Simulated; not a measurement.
(CdS)7/(HgS)7 zinc blende (110) superlattice on Ge (CdS and HgS held in this type, which need not be the stable form) (the substrate's cell is 0.3 % off cubic on its mesh, so the two in-plane strains differ)

A (110) superlattice of 7 layers of CdS and 7 of HgS (both in the zinc blende type), in-plane lattice that of Ge; the cell holds Cd7S14Hg7 (CdS and HgS held in this type, which need not be the stable form); the substrate's cell, relaxed on its own mesh, departs from cubic by 0.3 %. Offsets are the edge of HgS less that of CdS.

Methods: PBE (plane waves to 420 eV, PAW); HSE06 (plane waves to 420 eV, PAW); HSE06 with spin-orbit coupling (plane waves to 420 eV, PAW). Geometries and values that name no level are of the first. Values not marked SOC have no spin–orbit coupling. Its k-point mesh 8×6×1, Fermi–Dirac width 0.01 eV. HSE06 ran on meshes of its own (4×3×1, 5×4×5); its edges and gaps are taken over the mesh and over extra points off it, mostly where PBE has its edges.

| Item | Value |
|---|---|
| period | 30.49 Å |
| in-plane lattice vector | 4.078 Å |
| strain of bulk CdS held on this lattice, in plane and along the normal | -2.68 and -2.95 %, then +2.86 % |
| strain of bulk HgS held on this lattice, in plane and along the normal | -3.76 and -4.02 %, then +3.86 % |
| PBE gap of the superlattice over the mesh and listed points off it | under 0.05 eV |
| HSE06 gap of the superlattice over the mesh and listed points off it | 0.77 eV |
| HSE06+SOC gap of the superlattice over the mesh and listed points off it | 0.75 eV |
| valence offset with the HSE06 line-up | +0.64 eV |
| conduction offset with the HSE06 line-up | -1.07 eV |

```yaml
crystal:
  lattice:
    - [4.07765, 0.00000, 0.00000]
    - [0.00000, 5.75065, 0.00000]
    - [0.00000, 0.00000, 30.49068]
  atoms:
    - { symbol: Cd, position: [0.00000, 0.99285, 0.99977] }
    - { symbol: S, position: [0.50000, 0.25507, 0.00040] }
    - { symbol: Cd, position: [0.50000, 0.49431, 0.07094] }
    - { symbol: S, position: [0.00000, 0.75674, 0.07069] }
    - { symbol: Cd, position: [0.00000, 0.99354, 0.14147] }
    - { symbol: S, position: [0.50000, 0.25634, 0.14153] }
    - { symbol: Cd, position: [0.50000, 0.49364, 0.21220] }
    - { symbol: S, position: [0.00000, 0.75650, 0.21220] }
    - { symbol: Cd, position: [0.00000, 0.99354, 0.28294] }
    - { symbol: S, position: [0.50000, 0.25634, 0.28288] }
    - { symbol: Cd, position: [0.50000, 0.49431, 0.35347] }
    - { symbol: S, position: [0.00000, 0.75674, 0.35372] }
    - { symbol: Cd, position: [0.00000, 0.99285, 0.42464] }
    - { symbol: S, position: [0.50000, 0.25507, 0.42401] }
    - { symbol: Hg, position: [0.50000, 0.48901, 0.49571] }
    - { symbol: S, position: [0.00000, 0.76034, 0.49578] }
    - { symbol: Hg, position: [0.00000, 0.98922, 0.56785] }
    - { symbol: S, position: [0.50000, 0.26053, 0.56795] }
    - { symbol: Hg, position: [0.50000, 0.48994, 0.63998] }
    - { symbol: S, position: [0.00000, 0.76115, 0.64009] }
    - { symbol: Hg, position: [0.00000, 0.99028, 0.71220] }
    - { symbol: S, position: [0.50000, 0.26146, 0.71220] }
    - { symbol: Hg, position: [0.50000, 0.48994, 0.78443] }
    - { symbol: S, position: [0.00000, 0.76115, 0.78431] }
    - { symbol: Hg, position: [0.00000, 0.98922, 0.85656] }
    - { symbol: S, position: [0.50000, 0.26053, 0.85646] }
    - { symbol: Hg, position: [0.50000, 0.48901, 0.92870] }
    - { symbol: S, position: [0.00000, 0.76034, 0.92863] }
```
